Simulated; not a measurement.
Start from NaI in the rock salt structure (space group Fm-3m, No. 225; a = 6.4021 Å). Axes: x, y, z lie along the cube axes.

Structures relaxed with PBEsol/PAW, without spin-orbit coupling.

Base:

Simulated powder pattern, Cu Kα, λ = 1.54184 Å (kinematic, ideal powder, no thermal factors, no anomalous dispersion; the 10 strongest lines at most, above 2 %, up to 2θ = 90°):

| 2θ (°) | I/Imax (%) | hkl |
|---|---|---|
| 24.08 | 87 | (111) |
| 27.87 | 100 | (200) |
| 39.83 | 76 | (220) |
| 47.08 | 42 | (311) |
| 49.31 | 27 | (222) |
| 57.59 | 12 | (400) |
| 63.32 | 18 | (331) |
| 65.17 | 34 | (420) |
| 72.30 | 25 | (422) |
| 77.47 | 14 | (511) |

Modification: tensile biaxial strain of 2.08 % in the plane normal to [111], as in epitaxy on a mismatched substrate; the out-of-plane cell vector and the atoms relax.

Predict the new powder pattern.


Simulated powder pattern, Cu Kα, λ = 1.54184 Å (kinematic, ideal powder, no thermal factors, no anomalous dispersion; the 10 strongest lines at most, above 2 %, up to 2θ = 90°):

```
2θ (°)  I/Imax (%)       hkl
------  ----------  --------
23.69           67  (1 1 -1)
24.57           20     (111)
27.68          100     (200)
38.98           39  (2 0 -2)
40.11           36     (220)
46.62           21  (3 1 -1)
48.48           21  (2 2 -2)
63.88           18  (4 0 -2)
65.47           16     (420)
71.37           13  (4 2 -2)
```

The indices refer to the base's conventional cell; one index is shown for lines that coincide. The space group is now R-3m (No. 166).

No phonon test of stability was made.
